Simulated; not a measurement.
Start of a relaxation of (Hf,Si)O2 alloy cell Hf5O16Si3 (polar orthorhombic (Pca2_1) start), prepared with a machine-learned potential:

```
CELL_PARAMETERS angstrom
      5.39450    -0.08270     0.05551
     -0.16365     9.37291    -0.17857
      0.04742    -0.09092     5.01492
ATOMIC_POSITIONS crystal
  Hf 0.55876 0.39965 0.34488
  Si 0.54317 0.87971 0.24329
  Hf 0.96651 0.38707 0.83078
  Hf 0.92297 0.84447 0.75478
  Hf 0.45447 0.12035 0.79696
  Si 0.41325 0.62026 0.81958
  Hf 0.02726 0.11483 0.31105
  Si 0.12370 0.63481 0.28032
  O  0.90119 0.49932 0.18190
  O  0.79815 0.97713 0.08684
  O  0.65357 0.52068 0.68657
  O  0.63841 0.97015 0.54551
  O  0.13513 0.00969 0.63456
  O  0.20560 0.52876 0.58495
  O  0.33697 0.99432 0.12465
  O  0.35374 0.52030 0.09489
  O  0.32465 0.24954 0.50604
  O  0.37190 0.75004 0.40180
  O  0.15642 0.23495 0.00112
  O  0.14037 0.71063 0.94862
  O  0.66148 0.27024 0.01595
  O  0.59344 0.76034 0.94454
  O  0.81559 0.26007 0.52357
  O  0.90328 0.74271 0.40881
```

Level of theory: PBE (plane waves to 420 eV, PAW). Spin–orbit coupling is left out. Its k-point mesh 4×2×4, Fermi–Dirac width 0.01 eV.

Held fixed: nothing of the cell; free forces relaxed under 0.03 eV/Å.

Task: What does it relax into, and how much energy is released?

Result: The energy falls by 0.144 eV, and the end has space group P1.

```
CELL_PARAMETERS angstrom
      5.39144    -0.08857    -0.01444
     -0.17140     9.37020    -0.18680
     -0.01774    -0.09623     5.02773
ATOMIC_POSITIONS crystal
  Hf 0.55728 0.39811 0.34920
  Si 0.53811 0.87829 0.24213
  Hf 0.97259 0.39420 0.84907
  Hf 0.91505 0.84691 0.75872
  Hf 0.45882 0.11355 0.81611
  Si 0.41274 0.61836 0.81072
  Hf 0.02768 0.11662 0.31915
  Si 0.12174 0.63568 0.27857
  O  0.88877 0.50613 0.19312
  O  0.77339 0.98788 0.07002
  O  0.65853 0.52291 0.69040
  O  0.64110 0.97080 0.53615
  O  0.13626 0.00854 0.64201
  O  0.21207 0.52636 0.57194
  O  0.31559 0.98453 0.12904
  O  0.33882 0.51168 0.07680
  O  0.34820 0.23861 0.50645
  O  0.38286 0.74367 0.39948
  O  0.15942 0.23283 0.00689
  O  0.13486 0.70686 0.94146
  O  0.66397 0.27537 0.01527
  O  0.58792 0.75974 0.94433
  O  0.84112 0.27094 0.52309
  O  0.91311 0.75145 0.40189
```
